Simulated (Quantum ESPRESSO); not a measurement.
Output of a Quantum ESPRESSO run (abridged):

```
     G-vector sticks info
     --------------------
     sticks:   dense  smooth     PW     G-vecs:    dense   smooth      PW
     Sum        1433    1129    341                40339    28671    4697

     bravais-lattice index     =            1
     lattice parameter (alat)  =       8.4503  a.u.
     unit-cell volume          =     603.4088 (a.u.)^3
     number of atoms/cell      =            8
     number of atomic types    =            3
     number of electrons       =        80.00
     number of Kohn-Sham states=           48
     kinetic-energy cutoff     =      50.0000  Ry
     charge density cutoff     =     250.0000  Ry
     scf convergence threshold =      1.0E-09
     mixing beta               =       0.3000
     number of iterations used =            8  plain     mixing
     Exchange-correlation= SLA  PW   PSX  PSC
                           (   1   4  10   8   0   0   0)

     crystal axes: (cart. coord. in units of alat)
               a(1) = (   1.000000   0.000000   0.000000 )
               a(2) = (   0.000000   1.000000   0.000000 )
               a(3) = (   0.000000   0.000000   1.000000 )

     reciprocal axes: (cart. coord. in units 2 pi/alat)
               b(1) = (  1.000000  0.000000  0.000000 )
               b(2) = (  0.000000  1.000000  0.000000 )
               b(3) = (  0.000000  0.000000  1.000000 )

     ./al_pbesol_v1.uspp.F.UPF
     Pseudo is Ultrasoft + core correction, Zval =  3.0
     Using radial grid of  893 points,  3 beta functions with:
     Q(r) pseudized with  8 coefficients,  rinner =    0.900   0.900   0.900
                                                       0.900   0.900

     ./ga_pbesol_v1.4.uspp.F.UPF
     Pseudo is Ultrasoft + core correction, Zval = 19.0
     Using radial grid of  871 points,  6 beta functions with:
     Q(r) pseudized with  8 coefficients,  rinner =    1.250   1.250   1.250
                                                       1.250   1.250

     ./n_pbesol_v1.2.uspp.F.UPF
     Pseudo is Ultrasoft + core correction, Zval =  5.0
     Using radial grid of  729 points,  4 beta functions with:
     Q(r) pseudized with  8 coefficients,  rinner =    0.900   0.900   0.900

     atomic species   valence    mass     pseudopotential
     Al                3.00    26.98150     Al( 1.00)
     Ga               19.00    69.72300     Ga( 1.00)
     N                 5.00    14.00700     N ( 1.00)

     24 Sym. Ops. (no inversion) found

   Cartesian axes

     site n.     atom                  positions (alat units)
         1        Al     tau(   1) = (   0.0000000   0.0000000   0.0000000  )
         2        Ga     tau(   2) = (   0.5000000   0.5000000   0.0000000  )
         3        Ga     tau(   3) = (   0.0000000   0.5000000   0.5000000  )
         4        Ga     tau(   4) = (   0.5000000   0.0000000   0.5000000  )
         5        N      tau(   5) = (   0.7557100   0.7557100   0.2442900  )
         6        N      tau(   6) = (   0.7557100   0.2442900   0.7557100  )
         7        N      tau(   7) = (   0.2442900   0.2442900   0.2442900  )
         8        N      tau(   8) = (   0.2442900   0.7557100   0.7557100  )

     number of k points=    20
                       cart. coord. in units 2pi/alat
        k(    1) = (   0.0000000   0.0000000   0.0000000), wk =   0.0092593
        k(    2) = (   0.0000000   0.0000000   0.1666667), wk =   0.0555556
        k(    3) = (   0.0000000   0.0000000   0.3333333), wk =   0.0555556
   [... 17 lines left out ...]

     Dense  grid:    40339 G-vectors     FFT dimensions: (  45,  45,  45)

     Smooth grid:    28671 G-vectors     FFT dimensions: (  40,  40,  40)

     Initial potential from superposition of free atoms

     starting charge      76.9976, renormalised to      80.0000

     Self-consistent Calculation

     iteration #  1     ecut=    50.00 Ry     beta= 0.30
     Davidson diagonalization with overlap
     ethr =  1.00E-02,  avg # of iterations =  3.4

     total energy              =   -1329.45053939 Ry
     estimated scf accuracy    <      13.69202465 Ry

     iteration #  2     ecut=    50.00 Ry     beta= 0.30
     Davidson diagonalization with overlap
     ethr =  1.00E-02,  avg # of iterations =  2.0

     total energy              =   -1332.48857203 Ry
     estimated scf accuracy    <       0.11499488 Ry

     iteration #  3     ecut=    50.00 Ry     beta= 0.30
     Davidson diagonalization with overlap
     ethr =  1.44E-04,  avg # of iterations =  5.4

     total energy              =   -1332.47168825 Ry
     estimated scf accuracy    <       0.05743612 Ry

   [... 6 blocks of this kind left out ...]

     iteration # 10     ecut=    50.00 Ry     beta= 0.30
     Davidson diagonalization with overlap
     ethr =  1.23E-10,  avg # of iterations =  2.0

     total energy              =   -1332.47729717 Ry
     estimated scf accuracy    <          4.5E-09 Ry

     iteration # 11     ecut=    50.00 Ry     beta= 0.30
     Davidson diagonalization with overlap
     ethr =  5.58E-12,  avg # of iterations =  4.3

     End of self-consistent calculation

          k = 0.0000 0.0000 0.0000 (  3695 PWs)   bands (ev):

   -82.5351 -82.5351 -82.5351 -82.5219 -82.5219 -82.5219 -82.5218 -82.5218
   -82.5218  -5.8995  -4.6043  -4.6043  -4.6043  -3.3540  -3.3365  -3.3365
    -3.3365  -3.2560  -3.2560  -3.1181  -3.1181  -3.1181  -3.0788  -3.0788
    -3.0206  -1.6368  -1.6368  -1.6368   3.6985   3.6985   4.4518   7.2849
     7.2849   7.2849   7.2995   7.2995   7.2995   9.7671   9.7671   9.7671
    12.0545  13.1099  13.1099  13.1099  16.1710  16.1710  18.1094  20.4967

          k = 0.0000 0.0000 0.1667 (  3635 PWs)   bands (ev):

   -82.5350 -82.5350 -82.5350 -82.5219 -82.5219 -82.5218 -82.5217 -82.5217
   -82.5216  -5.7861  -4.6416  -4.6060  -4.6060  -3.3512  -3.3333  -3.3333
    -3.3097  -3.2508  -3.2424  -3.1490  -3.1490  -3.1171  -3.0908  -3.0786
    -3.0300  -1.9294  -1.5776  -1.5776   3.8142   3.9913   4.6507   6.9897
     7.0134   7.0134   7.0639   7.4329   7.4329   9.0429   9.5817   9.5817
    12.7994  13.4233  13.6959  13.6959  16.3903  16.6608  18.3869  19.9547

   [... 18 blocks of this kind left out ...]

     highest occupied, lowest unoccupied level (ev):     9.7671   12.0545

!    total energy              =   -1332.47729723 Ry
     estimated scf accuracy    <          7.4E-10 Ry

     The total energy is the sum of the following terms:
     one-electron contribution =   -1100.11351968 Ry
     hartree contribution      =     591.60279516 Ry
     xc contribution           =    -170.18701202 Ry
     ewald contribution        =    -653.77956070 Ry

     convergence has been achieved in  11 iterations

     Forces acting on atoms (cartesian axes, Ry/au):

     atom    1 type  1   force =     0.00000000    0.00000000    0.00000000
     atom    2 type  2   force =     0.00000000    0.00000000    0.00000000
     atom    3 type  2   force =     0.00000000    0.00000000    0.00000000
     atom    4 type  2   force =     0.00000000    0.00000000    0.00000000
     atom    5 type  3   force =    -0.00271287   -0.00271287    0.00271287
     atom    6 type  3   force =    -0.00271287    0.00271287   -0.00271287
     atom    7 type  3   force =     0.00271287    0.00271287    0.00271287
     atom    8 type  3   force =     0.00271287   -0.00271287   -0.00271287

     Total force =     0.009398     Total SCF correction =     0.000066

          total   stress  (Ry/bohr**3)                   (kbar)     P=       -3.63
  -0.00002469   0.00000000   0.00000000           -3.63        0.00        0.00
   0.00000000  -0.00002469   0.00000000            0.00       -3.63        0.00
   0.00000000   0.00000000  -0.00002469            0.00        0.00       -3.63

   JOB DONE.
```

Write an input that gives this output.

Other spellings and defaults could give the same log, and not every line can be read from it. The input that was run (DFT, PBEsol, plane waves, GBRV 1.5 ultrasoft (PBESOL) pseudopotentials):

```fortran
&CONTROL
 calculation = 'scf'
 prefix = 'pwscf'
 outdir = './tmp'
 pseudo_dir = './'
 tprnfor = .true.
 tstress = .true.
/
&SYSTEM
 ibrav = 1
 celldm(1) = 8.45026941
 nat = 8
 ntyp = 3
 ecutwfc = 50
 ecutrho = 250
 occupations = 'fixed'
 nbnd = 48
/
&ELECTRONS
 conv_thr = 1.0d-9
 mixing_beta = 0.3
/
ATOMIC_SPECIES
Al    26.9815  al_pbesol_v1.uspp.F.UPF
Ga    69.7230  ga_pbesol_v1.4.uspp.F.UPF
N     14.0070  n_pbesol_v1.2.uspp.F.UPF
ATOMIC_POSITIONS {bohr}
Al    0.00000000    0.00000000    0.00000000
Ga    4.22513471    4.22513471    0.00000000
Ga    0.00000000    4.22513471    4.22513471
Ga    4.22513471    0.00000000    4.22513471
N     6.38595310    6.38595310    2.06431632
N     6.38595310    2.06431632    6.38595310
N     2.06431632    2.06431632    2.06431632
N     2.06431632    6.38595310    6.38595310
K_POINTS {automatic}
6 6 6  0 0 0
```

The starting cell comes from a database of computed structures (which also holds hypothetical and non-ambient phases and stackings), without a prior relaxation at this level.
